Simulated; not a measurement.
## PBE-D3(BJ) against PBEsol-D3(BJ): Sb, Sb → Sn

Start from Sb in the A7 type structure (space group R-3m, No. 166; a = 4.321 Å, c = 11.040 Å (hexagonal axes)).

(Cell as relaxed with PBE-D3(BJ).)

Levels (PAW): PBE-D3(BJ) (420 eV, without spin-orbit coupling); PBEsol-D3(BJ) (420 eV, no SOC).

Each level relaxes its own structure.

```
base                 PBE-D3(BJ)  PBEsol-D3(BJ)
-------------------  ----------  -------------
volume per atom        29.76 Å³       28.19 Å³
lattice parameter a     4.321 Å        4.268 Å
band gap                   zero           zero
```

Now apply this change: full substitution Sb → Sn, then cell and atoms are relaxed.

| quantity | PBE-D3(BJ) | PBEsol-D3(BJ) |
|---|---|---|
| space group | Pm-3m (No. 221) | [?] |
| band gap | zero | [?] |
| volume per atom | 28.21 Å³ | [?] |

Problem. Predict the PBEsol-D3(BJ) column.

Solution. 
- space group, PBEsol-D3(BJ): Pm-3m (No. 221)
- band gap, PBEsol-D3(BJ): zero
- volume per atom, PBEsol-D3(BJ): 26.75 Å³

PBE-D3(BJ)'s volume per atom lies 1.46 Å³ above PBEsol-D3(BJ)'s (5.4 %); the two agree on the space group and band gap. Neither level is exact; PBEsol-D3(BJ) is the comparison here, not a measurement.

With Sb present, leaving out spin-orbit coupling can change the band edges. Whether these cells are dynamically stable was not tested. As relaxed here, Sn is a hypothetical phase, not in the database extracts checked.
